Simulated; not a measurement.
# A computed series for Rh: response to strain

Base system: Rh in the fcc (Cu type) structure (space group Fm-3m, No. 225; relaxed with 0.1 eV smearing).

```
Rh
1.0
    0.00000     1.91600     1.91600
    1.91600     0.00000     1.91600
    1.91600     1.91600     0.00000
Rh
1
Direct
  0.00000   0.00000   0.00000
```

Cartesian axes are those of the cell as printed.

Strains are applied to the cell and any free atomic positions relax.

The values are results of PBE, no SOC, not measurements.

Notes on the quantities. pressure: mean of the normal stresses, compression positive; energy relative to the base: free energy F.

```tsv
change	pressure	shortest interatomic distance	energy relative to the base
base	0.0 GPa	271.0 pm	0 meV/atom
tensor shear ε_xy = +1.43 %	0.3 GPa	267.1 pm	+6.5 meV/atom
tensor shear ε_xy = +0.29 %	0.0 GPa	270.2 pm	+0.3 meV/atom
tensor shear ε_xy = +2.00 %	[?]	[?]	[?]
tensor shear ε_xy = +1.71 %	0.4 GPa	266.3 pm	+9.3 meV/atom
tensor shear ε_xy = +0.86 %	0.1 GPa	268.6 pm	+2.4 meV/atom
tensor shear ε_xy = +1.14 %	0.2 GPa	267.9 pm	+4.1 meV/atom
tensor shear ε_xy = +0.57 %	0.0 GPa	269.4 pm	+1.0 meV/atom
```

### Question
What belongs in the blanks?

### Answer

- tensor shear ε_xy = +2.00 %, pressure: 0.5 GPa
- tensor shear ε_xy = +2.00 %, shortest interatomic distance: 265.5 pm
- tensor shear ε_xy = +2.00 %, energy relative to the base: +13 meV/atom

Stability against distortions was not tested. All final runs are without spin polarisation.
